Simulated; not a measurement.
## rock-salt BaO (0 0 1) on diamond (0 0 1) (film strained to the substrate, faces as cut)

A periodic stack without vacuum, rock-salt BaO (0 0 1) on diamond (0 0 1) (film strained to the substrate, faces as cut): substrate slab C80, film Ba8O8, surface cells [[-3, -1], [-1, -2]] and [[0, -1], [2, 1]], film strained by +1.3 and +1.3 %, faces C/C and BaO/BaO as cut (like faces can put a slab off its formula).

The start was prepared with a machine-learned potential, and the result is one local minimum, with the in-plane cell held and forces under 0.04 eV/Å; the film can end far from its bulk form.

Values marked by level come from PBE (plane waves to 420 eV, PAW); HSE06 (plane waves to 420 eV, PAW). Geometries and values that name no level are of the first. No spin–orbit coupling; PBE gaps are too small against experiment. Its k-point mesh 4×4×1, Fermi–Dirac width 0.05 eV. HSE06 ran on meshes of its own (9×9×9, 3×3×3); its edges and gaps are taken over the mesh and over extra points off it, mostly where PBE has its edges.

```
Property                                                                                          Result
-------------------------------------------------------------------------------  -----------------------
interface area                                                                                   31.9 Å²
period                                                                                           27.06 Å
gaps between the outermost planes at the two interfaces                                  1.28 and 1.28 Å
Ba–C contacts across the interfaces within 1.22 times the sum of covalent radii          26, mean 3.27 Å
C–O contacts across the interfaces within 1.22 times the sum of covalent radii            2, mean 1.30 Å
valence offset, film less substrate (PBE)                                                       -0.25 eV
valence offset, film less substrate (HSE06 edges on the PBE line-up)                            -0.58 eV
conduction offset (HSE06 edges on the PBE line-up)                                              -2.57 eV
spin-polarised check at this geometry                                            falls back to no moment
```

```yaml
crystal:
  lattice:
    - [5.64712, 0.00005, 0.00161]
    - [-0.00003, 5.64692, 0.05381]
    - [-0.18199, -0.60066, 27.05792]
  atoms:
    - { symbol: C, position: [0.81594, 0.62598, 0.08330] }
    - { symbol: C, position: [0.41291, 0.83105, 0.08412] }
    - { symbol: C, position: [0.59382, 0.20327, 0.08312] }
    - { symbol: C, position: [0.19977, 0.40696, 0.08216] }
    - { symbol: C, position: [0.00852, 0.01518, 0.08557] }
    - { symbol: C, position: [0.65353, 0.80262, 0.05787] }
    - { symbol: C, position: [0.23778, 0.98292, 0.05588] }
    - { symbol: C, position: [0.35906, 0.23332, 0.05337] }
    - { symbol: C, position: [0.00532, 0.51736, 0.05184] }
    - { symbol: C, position: [0.76534, 0.03024, 0.05966] }
    - { symbol: C, position: [0.90216, 0.32296, 0.15047] }
    - { symbol: C, position: [0.50818, 0.52036, 0.14876] }
    - { symbol: C, position: [0.71170, 0.91977, 0.15201] }
    - { symbol: C, position: [0.30402, 0.12267, 0.15186] }
    - { symbol: C, position: [0.11527, 0.71768, 0.15098] }
    - { symbol: C, position: [0.70278, 0.41729, 0.11470] }
    - { symbol: C, position: [0.31171, 0.61866, 0.11491] }
    - { symbol: C, position: [0.50549, 0.01962, 0.12148] }
    - { symbol: C, position: [0.09344, 0.22221, 0.11865] }
    - { symbol: C, position: [0.92228, 0.81488, 0.11967] }
    - { symbol: C, position: [0.81050, 0.62425, 0.21677] }
    - { symbol: C, position: [0.41111, 0.82415, 0.21691] }
    - { symbol: C, position: [0.60950, 0.22546, 0.21686] }
    - { symbol: C, position: [0.20998, 0.42495, 0.21678] }
    - { symbol: C, position: [0.01029, 0.02477, 0.21710] }
    - { symbol: C, position: [0.61036, 0.72085, 0.18358] }
    - { symbol: C, position: [0.21014, 0.92205, 0.18440] }
    - { symbol: C, position: [0.40798, 0.32458, 0.18355] }
    - { symbol: C, position: [0.00927, 0.52230, 0.18374] }
    - { symbol: C, position: [0.80864, 0.12364, 0.18429] }
    - { symbol: C, position: [0.91262, 0.32858, 0.28285] }
    - { symbol: C, position: [0.51224, 0.52877, 0.28284] }
    - { symbol: C, position: [0.71203, 0.92893, 0.28288] }
    - { symbol: C, position: [0.31251, 0.12858, 0.28288] }
    - { symbol: C, position: [0.11184, 0.72893, 0.28285] }
    - { symbol: C, position: [0.71147, 0.42667, 0.24985] }
    - { symbol: C, position: [0.31092, 0.62685, 0.24986] }
    - { symbol: C, position: [0.51139, 0.02674, 0.24987] }
    - { symbol: C, position: [0.11212, 0.22654, 0.24992] }
    - { symbol: C, position: [0.91045, 0.82686, 0.24990] }
    - { symbol: C, position: [0.81402, 0.63287, 0.34886] }
    - { symbol: C, position: [0.41337, 0.83299, 0.34879] }
    - { symbol: C, position: [0.61504, 0.23267, 0.34881] }
    - { symbol: C, position: [0.21456, 0.43268, 0.34885] }
    - { symbol: C, position: [0.01409, 0.03279, 0.34884] }
    - { symbol: C, position: [0.61287, 0.73096, 0.31586] }
    - { symbol: C, position: [0.21297, 0.93095, 0.31583] }
    - { symbol: C, position: [0.41365, 0.33061, 0.31586] }
    - { symbol: C, position: [0.01325, 0.53077, 0.31586] }
    - { symbol: C, position: [0.81345, 0.13060, 0.31583] }
    - { symbol: C, position: [0.91513, 0.33867, 0.41513] }
    - { symbol: C, position: [0.51621, 0.53724, 0.41496] }
    - { symbol: C, position: [0.71685, 0.93590, 0.41442] }
    - { symbol: C, position: [0.31535, 0.13749, 0.41431] }
    - { symbol: C, position: [0.11751, 0.73496, 0.41516] }
    - { symbol: C, position: [0.71500, 0.43529, 0.38194] }
    - { symbol: C, position: [0.31550, 0.63459, 0.38193] }
    - { symbol: C, position: [0.51520, 0.03476, 0.38160] }
    - { symbol: C, position: [0.11437, 0.23538, 0.38180] }
    - { symbol: C, position: [0.91598, 0.83407, 0.38185] }
    - { symbol: C, position: [0.82273, 0.64226, 0.48401] }
    - { symbol: C, position: [0.43199, 0.83738, 0.48007] }
    - { symbol: C, position: [0.60319, 0.24462, 0.47903] }
    - { symbol: C, position: [0.21378, 0.44089, 0.48380] }
    - { symbol: C, position: [0.02002, 0.03988, 0.47723] }
    - { symbol: C, position: [0.62331, 0.73660, 0.44824] }
    - { symbol: C, position: [0.22148, 0.93688, 0.44685] }
    - { symbol: C, position: [0.41023, 0.34185, 0.44772] }
    - { symbol: C, position: [0.01732, 0.53918, 0.44995] }
    - { symbol: C, position: [0.81378, 0.13976, 0.44670] }
    - { symbol: C, position: [0.87197, 0.25684, 0.54081] }
    - { symbol: C, position: [0.52021, 0.54221, 0.54686] }
    - { symbol: C, position: [0.76014, 0.02918, 0.53904] }
    - { symbol: C, position: [0.28768, 0.07671, 0.54287] }
    - { symbol: C, position: [0.16630, 0.82612, 0.54537] }
    - { symbol: C, position: [0.70959, 0.43357, 0.51539] }
    - { symbol: C, position: [0.32568, 0.65263, 0.51655] }
    - { symbol: C, position: [0.51687, 0.04434, 0.51314] }
    - { symbol: C, position: [0.11262, 0.22846, 0.51460] }
    - { symbol: C, position: [0.93169, 0.85623, 0.51559] }
    - { symbol: Ba, position: [0.01255, 0.02231, 0.74476] }
    - { symbol: Ba, position: [0.51243, 0.52845, 0.75038] }
    - { symbol: Ba, position: [0.52188, 0.02528, 0.63653] }
    - { symbol: Ba, position: [0.03247, 0.53949, 0.62300] }
    - { symbol: Ba, position: [0.00415, 0.03324, 0.96233] }
    - { symbol: Ba, position: [0.49399, 0.51921, 0.97558] }
    - { symbol: Ba, position: [0.51335, 0.03471, 0.85416] }
    - { symbol: Ba, position: [0.01350, 0.52877, 0.84859] }
    - { symbol: O, position: [0.48547, 0.07255, 0.73374] }
    - { symbol: O, position: [0.01173, 0.51936, 0.75877] }
    - { symbol: O, position: [0.94924, 0.92661, 0.65804] }
    - { symbol: O, position: [0.54685, 0.57280, 0.59425] }
    - { symbol: O, position: [0.57540, 0.13089, 0.94088] }
    - { symbol: O, position: [0.97885, 0.48690, 0.00444] }
    - { symbol: O, position: [0.03982, 0.98445, 0.86518] }
    - { symbol: O, position: [0.51361, 0.53791, 0.84025] }
```
